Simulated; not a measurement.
**What biaxial strain +4.31 %, plane normal [001], relaxed out of plane does to Mg3Sb2**

The parent structure is Mg3Sb2 (space group P-3m1, No. 164; a = 4.5685 Å, c = 7.2499 Å). Axes: x lies along a and z along c of the hexagonal cell.

Now apply this change: tensile biaxial strain of 4.31 % in the plane normal to [001], as in epitaxy on a mismatched substrate; the out-of-plane cell vector and the atoms relax.

All numbers come from r2SCAN (PAW; 500 eV plane waves; no spin-orbit coupling), earlier PAW set. Settings: 12×12×7 k-points, 0.05 eV Fermi–Dirac smearing.

| quantity | base | changed | shift |
|---|---|---|---|
| volume per atom | 26.21 Å³ | 27.88 Å³ | +1.67 Å³ |
| space group | P-3m1 (No. 164) | P-3m1 (No. 164) | – |
| shortest interatomic distance | 5.330 bohr | 5.480 bohr | +0.150 bohr |
| pressure (mean of the normal stresses, compression positive) | 0.0 kbar | -26.3 kbar | -26.3 kbar |
| band gap | 0.61 eV | 0.24 eV | -0.37 eV |
| gap character | indirect, Γ → K | indirect, Γ → k = (0, 0.417, -0.286) in the run's primitive reciprocal basis | – |
| smallest direct gap | 1.78 eV | 0.95 eV | -0.83 eV |
| hole mass | 0.084 mₑ along c, 1.1 mₑ across (at Γ) | 0.077 mₑ out of plane, 0.75 mₑ in plane (at Γ) | – |
| valence-band top at Γ (three highest levels, from the VBM) | 0.00, -0.41, -0.41 eV | 0.00, -0.79, -0.79 eV | – |
| out-of-plane strain | – | -2.24 % | – |
| ratio −ε⊥/ε∥ | – | 0.52 | – |
| mean in-plane stress (compression positive) | – | -3.9 GPa | – |

Final structure (turned so that z lies along the plane normal):

```
Mg3Sb2
1.0
    4.76543     0.00000     0.00000
    2.38271     4.12698     0.00000
    0.00000     0.00000     7.08750
Sb Mg
2 3
Cartesian
  2.38271   1.37566   1.63211
  4.76543   2.75132   5.45539
  0.00000   0.00000   0.00000
  2.38271   1.37566   4.53949
  4.76543   2.75132   2.54801
```

Spin-orbit coupling, missing from the scalar runs, can matter with Sb. Masses are band curvatures over ±0.01 Å⁻¹ around the edge. Stability against distortions was not tested. A zero or small gap of Mg3Sb2 under biaxial strain +4.31 %, plane normal [001], relaxed out of plane can be the functional's error rather than a property of the material.
